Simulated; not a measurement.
System: cubic perovskite RbZnF₃. Method: PBEsol (plane waves, PAW).

Run with plane-wave cutoff 520 eV, 8×8×8 k mesh, Fermi–Dirac smearing 0.01 eV, scalar-relativistic PAW data made under PBE.

Equation-of-state points:

```tsv
V (Å³/atom)	E − E_lowest (meV/atom)
13.010	13.80
13.287	5.88
13.564	1.41
13.841	0.00
14.118	1.32
14.394	5.06
14.671	10.96
```

Q: Estimate the bulk modulus and its pressure derivative from these points.

A: V0 = 13.840 Å³/atom, B0 = 78.8 GPa, B′ = 4.8 (fit to the energies at full precision).

Measured, for comparison: equilibrium volume per atom 14.01 Å³/atom (temperature not stated, not corrected to a static lattice; as tabulated in Moreira and Dias (2007), arXiv:cond-mat/0703451). Computed (rounded) less measured: equilibrium volume per atom -1.2 %. A static lattice is as a rule a little smaller and stiffer than an uncorrected measurement, which narrows the difference in the equilibrium volume per atom and would widen misses of the other sign.

Static lattice: no zero-point or thermal effects.

The program is a first-principles code.
